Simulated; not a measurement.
Start of a relaxation of Ga(P,Bi) alloy cell BiGa8P7 (zinc blende start), prepared with a machine-learned potential:

```yaml
crystal:
  lattice:
    - [0.00000, 5.58891, 5.58891]
    - [5.58891, 0.00000, 5.58891]
    - [5.58891, 5.58891, 0.00000]
  atoms:
    - { symbol: Ga, position: [0.98613, 0.98613, 0.98613] }
    - { symbol: Ga, position: [0.98613, 0.98613, 0.54161] }
    - { symbol: Ga, position: [0.98613, 0.54161, 0.98613] }
    - { symbol: Ga, position: [0.99441, 0.50186, 0.50186] }
    - { symbol: Ga, position: [0.54161, 0.98613, 0.98613] }
    - { symbol: Ga, position: [0.50186, 0.99441, 0.50186] }
    - { symbol: Ga, position: [0.50186, 0.50186, 0.99441] }
    - { symbol: Ga, position: [0.50186, 0.50186, 0.50186] }
    - { symbol: Bi, position: [0.12500, 0.12500, 0.12500] }
    - { symbol: P, position: [0.12859, 0.12859, 0.62141] }
    - { symbol: P, position: [0.12859, 0.62141, 0.12859] }
    - { symbol: P, position: [0.12859, 0.62141, 0.62141] }
    - { symbol: P, position: [0.62141, 0.12859, 0.12859] }
    - { symbol: P, position: [0.62141, 0.12859, 0.62141] }
    - { symbol: P, position: [0.62141, 0.62141, 0.12859] }
    - { symbol: P, position: [0.62500, 0.62500, 0.62500] }
```

Calculation: PBE (plane waves to 420 eV, PAW). No spin–orbit coupling. Its k-point mesh 4×4×4, Fermi–Dirac width 0.01 eV.

Held fixed: nothing of the cell; free forces relaxed under 0.03 eV/Å.

**Question.** What does it relax into, and how much energy is released?

**Answer.** The energy falls by 0.346 eV, and the end has space group F-43m, which the start had and the run cannot lower.

```yaml
crystal:
  lattice:
    - [0.00000, 5.62186, 5.62186]
    - [5.62186, 0.00000, 5.62186]
    - [5.62186, 5.62186, 0.00000]
  atoms:
    - { symbol: Ga, position: [0.99136, 0.99136, 0.99136] }
    - { symbol: Ga, position: [0.99136, 0.99136, 0.52593] }
    - { symbol: Ga, position: [0.99136, 0.52593, 0.99136] }
    - { symbol: Ga, position: [0.99820, 0.50060, 0.50060] }
    - { symbol: Ga, position: [0.52593, 0.99136, 0.99136] }
    - { symbol: Ga, position: [0.50060, 0.99820, 0.50060] }
    - { symbol: Ga, position: [0.50060, 0.50060, 0.99820] }
    - { symbol: Ga, position: [0.50060, 0.50060, 0.50060] }
    - { symbol: Bi, position: [0.12500, 0.12500, 0.12500] }
    - { symbol: P, position: [0.12480, 0.12480, 0.62520] }
    - { symbol: P, position: [0.12480, 0.62520, 0.12480] }
    - { symbol: P, position: [0.12480, 0.62520, 0.62520] }
    - { symbol: P, position: [0.62520, 0.12480, 0.12480] }
    - { symbol: P, position: [0.62520, 0.12480, 0.62520] }
    - { symbol: P, position: [0.62520, 0.62520, 0.12480] }
    - { symbol: P, position: [0.62500, 0.62500, 0.62500] }
```
